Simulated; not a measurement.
Consider BN in the wurtzite structure (space group P6_3mc, No. 186; a = 2.541 Å, c = 4.203 Å). Axes: x lies along a and z along c of the hexagonal cell.

Calculations: DFT with PBEsol, PAW potentials and a 420 eV plane-wave cutoff, no SOC.

Strains are applied to the cell and any free atomic positions relax; under biaxial strain the out-of-plane vector relaxes too.

One change was made to it. Results:

```json
[
 {"quantity": "smallest direct gap", "base": "8.21 eV", "after": "7.93 eV"},
 {"quantity": "band gap", "base": "4.96 eV", "after": "4.69 eV"},
 {"quantity": "valence-band top at Γ (three highest levels, from the VBM)", "base": "0.00, 0.00, -0.28 eV", "after": "0.00, 0.00, -0.51 eV"}
]
```

### Question
Which change produced these results?
(A) biaxial strain −0.60 %, plane normal [001], relaxed out of plane
(B) biaxial strain −1.20 %, plane normal [001], relaxed out of plane
(C) biaxial strain −2.40 %, plane normal [001], relaxed out of plane

### Answer
C, biaxial strain −2.40 %, plane normal [001], relaxed out of plane. For comparison, the band gap in the other runs: biaxial strain −1.20 %, plane normal [001], relaxed out of plane gives 4.84 eV; biaxial strain −0.60 %, plane normal [001], relaxed out of plane gives 4.91 eV.

Stability against distortions was not tested.
